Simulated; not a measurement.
A set of cells, compared by their work function (top / bottom face where they differ).

Cell A: a slab of Ru (hcp, P6₃/mmc) cut along (0001), 36 atoms, hexagonal cell of 5.44 Å (25.7 Å²), symmetry P3m1 within 0.02 Å, 16.8 Å thick under 17 Å of vacuum, in-plane vectors held at the crystal's; planes from bottom to top: Ru4 × 8 | SiH3; added, foreign or displaced atoms, above the top plane: Si bound to 3 Ru at 2.50 Å; three times H bound to 1 Ru at 1.75 Å; spin state with PBE: run without spin, k-point mesh 8×8×1.
```yaml
crystal:
  lattice:
    - [5.44387, 0.00000, 0.00000]
    - [2.72194, 4.71453, 0.00000]
    - [0.00000, 0.00000, 33.54690]
  atoms:
    - { symbol: Ru, position: [0.83289, 0.33355, 0.24379] }
    - { symbol: Ru, position: [0.33355, 0.33355, 0.24379] }
    - { symbol: Ru, position: [0.83333, 0.83333, 0.24370] }
    - { symbol: Ru, position: [0.33355, 0.83289, 0.24379] }
    - { symbol: Ru, position: [0.00007, 0.00007, 0.30523] }
    - { symbol: Ru, position: [0.49986, 0.00007, 0.30523] }
    - { symbol: Ru, position: [0.00007, 0.49986, 0.30523] }
    - { symbol: Ru, position: [0.50000, 0.50000, 0.30522] }
    - { symbol: Ru, position: [0.83332, 0.33334, 0.36947] }
    - { symbol: Ru, position: [0.33334, 0.33334, 0.36947] }
    - { symbol: Ru, position: [0.83333, 0.83333, 0.36929] }
    - { symbol: Ru, position: [0.33334, 0.83332, 0.36947] }
    - { symbol: Ru, position: [0.00008, 0.00008, 0.43339] }
    - { symbol: Ru, position: [0.49984, 0.00008, 0.43339] }
    - { symbol: Ru, position: [0.00008, 0.49984, 0.43339] }
    - { symbol: Ru, position: [0.50000, 0.50000, 0.43318] }
    - { symbol: Ru, position: [0.83382, 0.33309, 0.49742] }
    - { symbol: Ru, position: [0.33309, 0.33309, 0.49742] }
    - { symbol: Ru, position: [0.83333, 0.83333, 0.49718] }
    - { symbol: Ru, position: [0.33309, 0.83382, 0.49742] }
    - { symbol: Ru, position: [0.00022, 0.00022, 0.56137] }
    - { symbol: Ru, position: [0.49955, 0.00022, 0.56137] }
    - { symbol: Ru, position: [0.00022, 0.49955, 0.56137] }
    - { symbol: Ru, position: [0.50000, 0.50000, 0.56103] }
    - { symbol: Ru, position: [0.83024, 0.33488, 0.62559] }
    - { symbol: Ru, position: [0.33488, 0.33488, 0.62559] }
    - { symbol: Ru, position: [0.83333, 0.83333, 0.62385] }
    - { symbol: Ru, position: [0.33488, 0.83024, 0.62559] }
    - { symbol: Ru, position: [0.99805, 0.99805, 0.68788] }
    - { symbol: Ru, position: [0.50390, 0.99805, 0.68788] }
    - { symbol: Ru, position: [0.99805, 0.50390, 0.68788] }
    - { symbol: Ru, position: [0.50000, 0.50000, 0.68693] }
    - { symbol: Si, position: [0.16667, 0.16667, 0.74522] }
    - { symbol: H, position: [0.98906, 0.52189, 0.74010] }
    - { symbol: H, position: [0.98906, 0.98906, 0.74010] }
    - { symbol: H, position: [0.52189, 0.98906, 0.74010] }
```

Cell B: a slab of Ru (hcp, P6₃/mmc) cut along (0001), 28 atoms, hexagonal cell of 4.71 Å (19.2 Å²), symmetry P31m within 0.02 Å, 17.4 Å thick under 16 Å of vacuum, in-plane vectors held at the crystal's; planes from bottom to top: Ru3 × 8 | Si | H3; added, foreign or displaced atoms, above the top plane: SiH3 bound through Si to 3 Ru at 2.50 Å; spin state with PBE: run without spin, k-point mesh 11×11×1.
```
CELL_PARAMETERS angstrom
      4.71453     0.00000     0.00000
      2.35727     4.08290     0.00000
      0.00000     0.00000    33.54690
ATOMIC_POSITIONS crystal
  Ru 0.66663 0.33333 0.24182
  Ru 0.00000 0.00000 0.30332
  Ru 0.66669 0.33333 0.36753
  Ru 0.00000 0.00022 0.43171
  Ru 0.66661 0.33333 0.49570
  Ru 0.00000 0.99965 0.55989
  Ru 0.66784 0.33333 0.62389
  Ru 0.00000 0.99891 0.68607
  Ru 0.00000 0.66670 0.24182
  Ru 0.33333 0.33333 0.30332
  Ru 0.00000 0.66664 0.36753
  Ru 0.33311 0.33333 0.43171
  Ru 0.00000 0.66673 0.49570
  Ru 0.33368 0.33333 0.55989
  Ru 0.00000 0.66549 0.62389
  Ru 0.33443 0.33333 0.68607
  Ru 0.33337 0.99997 0.24182
  Ru 0.66667 0.66666 0.30332
  Ru 0.33331 0.00002 0.36753
  Ru 0.66689 0.66644 0.43171
  Ru 0.33339 0.99994 0.49570
  Ru 0.66632 0.66702 0.55989
  Ru 0.33216 0.00118 0.62389
  Ru 0.66557 0.66776 0.68607
  Si 0.00000 0.33333 0.74409
  H  0.69563 0.63770 0.75920
  H  0.00000 0.02896 0.75920
  H  0.30437 0.33333 0.75920
```

Plane-wave PAW calculations with the program, its default PAW set, cutoff 420 eV, 500 eV for r2SCAN. The structures are at rest with PBE, within the held lattices; other levels are single points on them. Neutral cells; Fermi-Dirac smearing of at most 0.10 eV in the solids, energies taken to zero width. The lattices are those relaxed with PBE, so at other levels the solids can be strained, which adds to the spread. Both cells are relaxed from a start prepared with the learned potential CHGNet within the start's symmetry, A on a coarser 5×5×1 mesh and B on its 11×11×1 mesh, till forces fall under 0.03 eV/Å. No structure search was made; lower ones may exist. No correction for cell size. The runs are scalar-relativistic, without spin-orbit coupling. A dispersion term ran beside these levels; it doesn't touch the electrons. Vacuum level less Fermi level; the slabs are metallic.

Question: Predict the work function (top / bottom face where they differ) (eV) of each cell with r2SCAN.

Answer: 
```tsv
system	r2SCAN
A	4.91 / 4.98
B	4.52 / 4.99
```

With r2SCAN the top face's value of A exceeds that of B by 0.39 eV.

Question: And at the other levels?

Answer: 
| system | PBE |
|---|---|
| A | 4.80 / 4.97 |
| B | 4.48 / 4.98 |

With PBE the top face's value of A exceeds that of B by 0.32 eV.
